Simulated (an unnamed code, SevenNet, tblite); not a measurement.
Cohesive energy of antifluorite Li₂O: levels of theory against measurement

Reference value: 4.06 ± 0.03 eV/atom (worked out here from tabulated enthalpies at 298 K, copied from a table, unchecked, brought to a static lattice with a Debye model, atoms in their spin–orbit ground levels; inputs from the CRC Handbook).

| level (code) | value (eV/atom) | cell (Å³/atom) | error (eV/atom) |
|---|---|---|---|
| GFN2-xTB (tblite) | 4.67 | 10.05 | +0.61 |
| SevenNet-0 | 3.78 | 8.43 | -0.28 |
| LDA (unnamed code) | 4.57 | 7.56 | +0.51 |
| PBE (unnamed code) | 3.95 | 8.25 | -0.11 |
| r²SCAN (unnamed code) | 3.98 | 7.97 | -0.08 |
| B3LYP (VWN-RPA form) (unnamed code) | 3.90 | 8.02 | -0.16 |
| HSE06 (unnamed code) | 3.84 | 7.94 | -0.22 |
| PBE0 (unnamed code) | 3.83 | 7.94 | -0.23 |
| Hartree–Fock (unnamed code) | 2.67 | 7.89 | -1.39 |

Leaving aside GFN2-xTB (doubt noted below), SevenNet-0 (doubt noted below): Once the reference is moved by up to 0.20 eV/atom (a margin picked here for doubts on the reference and the settings) and values within 0.03 eV/atom count as equal, the nearest can be r²SCAN (-0.08 eV/atom), PBE (-0.11 eV/atom), B3LYP (VWN-RPA form) (-0.16 eV/atom), HSE06 (-0.22 eV/atom), PBE0 (-0.23 eV/atom) or LDA (+0.51 eV/atom). Farthest off among them: Hartree–Fock (-1.39 eV/atom).

Free atoms are spin-polarised, in the lowest state found; at levels without +SOC their spin–orbit coupling is left out.  GFN2-xTB: the free atoms are run in the same model without spin. GFN2-xTB: the method was fitted mainly to molecules. GFN2-xTB: the run uses a supercell at the zone centre in place of a k mesh. SevenNet-0: free atoms can lie outside what these potentials were trained on. Each level is taken at its own relaxed cell. Cutoffs and k meshes differ between the levels. The unnamed code's density-functional and Hartree–Fock values are scalar-relativistic unless marked +SOC, with PAW data made under PBE.

Machine-learned potentials (SevenNet-0) are trained on DFT data: a solid inside that data is no test of them.

Differences are worked out from the printed values.

The unnamed code is an electronic-structure program.
